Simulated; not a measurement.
Step 6 of a relaxation of a melt-quenched model of amorphous Si$_{30}$C$_{18}$N$_{16}$. It is a model cell: composition and starting density were chosen by hand, and all elements were melted together.

```xyz
64
Lattice="9.2199 0.0000 0.0000 0.0000 9.2199 0.0000 0.0000 0.0000 9.2199" Properties=species:S:1:pos:R:3 pbc="T T T"
Si     5.6604     3.6940     3.8936
Si     1.0777     7.2204     4.7236
Si     3.9454     2.6814     7.3403
Si     7.7393     6.6247     6.0295
Si     3.0042     2.1954     4.1717
Si     4.7527     5.6988     6.9519
Si     1.4648     6.0994     2.1083
Si     4.2539     5.4958     1.0712
Si     7.0808     0.1946     1.1515
Si     9.0036     2.1837     8.3622
Si     9.2007     1.4384     3.3769
Si     3.0538     4.7698     3.6999
Si     0.4639     4.9944     6.9705
Si     8.9382     7.5097     8.8556
Si     5.5062     3.5303     0.6630
Si     4.0468     7.9689     8.4023
Si     8.2113    -0.1966     6.1033
Si     2.1665     3.7651     0.1965
Si     2.2731     7.2677     6.9540
Si     6.2483     1.2096     7.8581
Si     5.4908     6.6740     3.8363
Si     6.4630     6.3295     0.7890
Si     7.8562     2.4188     5.5931
Si     1.5769     1.1842    -0.0262
Si     7.0487     4.2493     7.8238
Si     4.9356     0.3051     5.8701
Si     4.2275     0.9606     1.0196
Si     8.5522     3.8859     1.5327
Si     8.8663     7.8679     2.4913
Si     8.3274     5.2641     3.9499
C      4.1788     1.7829     2.6862
C      8.5144     3.3874     7.0555
C      0.0910     5.7385     5.3542
C      5.1140     2.7642     2.3865
C      7.5528     3.5261     4.0837
C      2.6808     4.8389     1.6333
C      7.7812     0.8391     8.7582
C      3.9472     7.1307     6.0995
C      8.4344     8.9939     7.9254
C      0.5611     2.9477     0.6025
C      7.1117     4.5805     0.5073
C      1.9638     8.7249     0.7214
C      5.6633     2.9233     8.0704
C      2.1773     4.8711     7.7023
C      3.4226     4.4277     7.0918
C      4.7265     7.8523     5.1094
C      1.0751     7.6169     1.0373
C      3.1669     2.1385     9.0051
N      5.0128     9.2152     7.6579
N      6.4456     5.4640     6.6717
N      2.2232     6.3286     3.6813
N      7.5968     7.6185     0.9414
N      3.3990     8.6230     0.6952
N      8.1520     2.8328     2.9183
N      3.8329     1.7085     5.7566
N      5.2887     6.5317     2.0638
N      8.6963     6.1938     7.7943
N      4.7351     5.1098     4.1854
N      8.9110     1.1440     5.0700
N      7.1828     6.5730     4.1529
N      6.6582     1.0823     6.0992
N      4.9403     6.4321     8.7966
N      9.1392     5.2734     2.4022
N      8.2520     0.2569     2.4921
```

The numbers are results of PBE, scalar-relativistic without spin-orbit coupling (plane waves to 420 eV, PAW), not measurements. Sampling: the zone centre alone; Fermi-Dirac width 0.02 eV; no spin polarisation.

Q: What forces act on the atoms?

A: 
```csv
atom,Fx,Fy,Fz
Si1,0.16,0.15,-0.09
Si2,-0.02,-0.04,0.16
Si3,0.04,0.06,0.04
Si4,-0.01,0.06,0.10
Si5,-0.14,-0.08,0.05
Si6,-0.03,0.06,0.04
Si7,-0.08,0.09,-0.03
Si8,0.01,-0.01,-0.07
Si9,0.12,-0.05,0.06
Si10,-0.09,-0.14,0.13
Si11,0.01,-0.01,-0.03
Si12,-0.11,0.04,-0.16
Si13,-0.24,-0.37,0.05
Si14,0.00,0.09,-0.03
Si15,0.05,0.03,-0.03
Si16,-0.05,0.15,-0.09
Si17,-0.06,0.04,-0.10
Si18,-0.02,-0.12,0.13
Si19,0.20,0.03,0.15
Si20,0.05,-0.04,0.00
Si21,-0.03,-0.07,-0.03
Si22,-0.05,0.05,0.06
Si23,0.05,0.02,0.01
Si24,0.06,-0.01,0.03
Si25,-0.10,-0.03,0.04
Si26,0.09,-0.07,0.00
Si27,-0.08,-0.02,0.06
Si28,-0.07,-0.02,0.02
Si29,-0.16,-0.12,-0.04
Si30,-0.06,-0.01,0.04
C31,0.10,0.04,-0.13
C32,0.07,0.08,-0.01
C33,-0.05,-0.03,-0.04
C34,-0.11,-0.09,0.12
C35,-0.08,0.00,-0.03
C36,0.10,0.05,0.08
C37,-0.07,0.11,0.06
C38,0.08,-0.17,0.12
C39,0.13,-0.07,-0.15
C40,0.05,0.06,-0.02
C41,0.00,-0.06,0.05
C42,0.04,0.00,0.01
C43,-0.01,0.04,0.03
C44,0.14,0.47,-0.43
C45,-0.17,-0.22,0.17
C46,0.08,0.07,-0.03
C47,0.00,0.05,-0.05
C48,-0.12,0.07,-0.07
N49,-0.08,0.00,-0.02
N50,0.06,-0.01,0.00
N51,0.01,0.01,-0.07
N52,-0.04,0.02,-0.08
N53,-0.08,-0.02,0.03
N54,0.08,-0.02,0.01
N55,0.13,-0.02,-0.12
N56,0.04,0.01,0.05
N57,0.19,-0.03,0.09
N58,0.03,-0.20,-0.08
N59,-0.01,0.05,0.05
N60,0.02,0.03,-0.07
N61,0.00,-0.11,0.02
N62,-0.01,-0.02,0.10
N63,0.02,0.07,0.01
N64,0.02,0.16,-0.05
```
(forces in eV/Å)
